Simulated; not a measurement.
A structure of MoSe2 on MoSe2 (MoSe2 trigonal-prismatic (1H); facing Se atop Se, which symmetry holds and which is mostly a maximum against sliding) off equilibrium:

```
CELL_PARAMETERS angstrom
      3.28228     0.00000     0.00000
     -1.64114     2.84254     0.00000
      0.00000     0.00000    27.78000
ATOMIC_POSITIONS crystal
  Se 0.66667 0.33333 0.32397
  Mo 0.33333 0.66667 0.38409
  Se 0.66667 0.33333 0.44420
  Se 0.66667 0.33333 0.55580
  Mo 0.33333 0.66667 0.61591
  Se 0.66667 0.33333 0.67603
```

The numbers are results of PBE+D3(BJ) (plane waves to 420 eV, PAW), not measurements. No spin–orbit coupling; the runs are not spin-polarised. Its k-point mesh 12×12×1, Fermi–Dirac width 0.01 eV. A dipole correction is on.

**Question.** What forces act on the atoms (eV/Å, in the order given)?

**Answer.** 
| atom | Fx | Fy | Fz |
|---|---|---|---|
| Se1 | 0.000 | 0.000 | -0.079 |
| Mo2 | 0.000 | 0.000 | -0.073 |
| Se3 | 0.000 | 0.000 | -0.488 |
| Se4 | 0.000 | 0.000 | 0.488 |
| Mo5 | 0.000 | 0.000 | 0.073 |
| Se6 | 0.000 | 0.000 | 0.079 |
